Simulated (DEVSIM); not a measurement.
Structure: abrupt In0.49Ga0.51P n-p junction, at 300 K.

```csv
layer (left to right),material,thickness (μm),Nd (cm⁻³),Na (cm⁻³),τn (s),τp (s)
1,In0.49Ga0.51P,51.0,2.1e15,-,1.9e-8,1.9e-8
2,In0.49Ga0.51P,63.0,-,7.5e17,1.9e-8,1.9e-8
```

Left contact: ohmic. Right contact: ohmic. Voltage is applied to the left contact. Recombination: SRH at mid-gap. Mobility is constant in doping.

Constants are typed, rounded textbook-type inputs, not results; the design itself was drawn at random and stands for no fabricated device. Values at 300 K.

```
parameter      In0.49Ga0.51P
-------------  -------------
gap (eV)                1.89
affinity (eV)              4
permittivity            11.8
Nc (cm⁻³)               9e17
Nv (cm⁻³)             1.3e19
μn (cm²/Vs)             1500
μp (cm²/Vs)               80
```

Simulated with DEVSIM: 1D drift-diffusion, Boltzmann statistics, complete ionisation; no tunnelling, impact ionisation, image-force lowering or self-heating.

The minority lifetime in layer 1 was swept, all else fixed.

```json
[
 {"minority lifetime in layer 1 (s)": "5.7e-10", "dark forward voltage at 1 A/cm² (V)": "1.452"},
 {"minority lifetime in layer 1 (s)": "1.9e-9", "dark forward voltage at 1 A/cm² (V)": "1.464"},
 {"minority lifetime in layer 1 (s)": "5.7e-9", "dark forward voltage at 1 A/cm² (V)": "1.476"},
 {"minority lifetime in layer 1 (s)": "1.9e-8", "dark forward voltage at 1 A/cm² (V)": "1.491"},
 {"minority lifetime in layer 1 (s)": "5.7e-8", "dark forward voltage at 1 A/cm² (V)": "1.506"},
 {"minority lifetime in layer 1 (s)": "1.9e-7", "dark forward voltage at 1 A/cm² (V)": "1.524"},
 {"minority lifetime in layer 1 (s)": "5.7e-7", "dark forward voltage at 1 A/cm² (V)": "1.539"}
]
```

From the first row to the last the dark forward voltage at 1 A/cm² goes from 1.452 to 1.539.
